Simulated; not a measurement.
A structure of Rh 8H (hcchchhc) (a stacking that need not occur in nature) off equilibrium:

```xyz
8
Lattice="2.7096 0.0000 0.0000 -1.3548 2.3466 0.0000 0.0000 0.0000 17.6990" Properties=species:S:1:pos:R:3 pbc="T T T"
Rh     0.0000     0.0000     0.0000
Rh     0.0000     3.1288     2.2124
Rh     0.0000     1.5644     4.4248
Rh     0.0000     0.0000     6.6371
Rh     0.0000     1.5644     8.8495
Rh     0.0000     3.1288    11.0619
Rh     0.0000     1.5644    13.2743
Rh     0.0000     3.1288    15.4866
```

Method: PBE (plane waves to 420 eV, PAW). Scalar-relativistic, without spin–orbit coupling. Its k-point mesh 27×27×6, Fermi–Dirac width 0.1 eV.

What forces act on the atoms (eV/Å, in the order given), and what is the pressure?


```
atom     Fx     Fy      Fz
----  -----  -----  ------
Rh1   0.000  0.000  -0.041
Rh2   0.000  0.000   0.112
Rh3   0.000  0.000  -0.112
Rh4   0.000  0.000   0.041
Rh5   0.000  0.000   0.056
Rh6   0.000  0.000  -0.145
Rh7   0.000  0.000   0.145
Rh8   0.000  0.000  -0.056
```

Pressure: 0.51 GPa.
